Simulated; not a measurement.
# Ni: response to strain and stress

The reference is Ni in the fcc (Cu type) structure (space group Fm-3m, No. 225; ferromagnetic; relaxed with 0.1 eV smearing).

```xyz
1
Lattice="0.0000 1.7603 1.7603 1.7603 0.0000 1.7603 1.7603 1.7603 0.0000" Properties=species:S:1:pos:R:3 pbc="T T T"
Ni     0.0000     0.0000     0.0000
```

Cartesian axes are those of the cell as printed.

Strains are applied to the cell and any free atomic positions relax; under biaxial strain the out-of-plane vector relaxes too; under stress the whole cell relaxes.

Calculations: Kohn–Sham DFT with the PBE functional, run with PAW and 420 eV plane waves, no spin-orbit coupling.

Candidates:
(a) uniaxial stress, 5 GPa tension along z
(b) biaxial strain +0.93 %, plane normal [111], relaxed out of plane
(c) tensor shear ε_xz = −0.16 %

Notes on the quantities. energy relative to the base: free energy F.

**Question.** Order them by energy relative to the base, highest first.

**Answer.** (a) uniaxial stress, 5 GPa tension along z (+5.0 meV/atom), (b) biaxial strain +0.93 %, plane normal [111], relaxed out of plane (+2.4 meV/atom), (c) tensor shear ε_xz = −0.16 % (0.0 meV/atom)

Other magnetic orders, which the real material may have, were not ruled out. Beyond what the load breaks, stability against distortions was not tested.
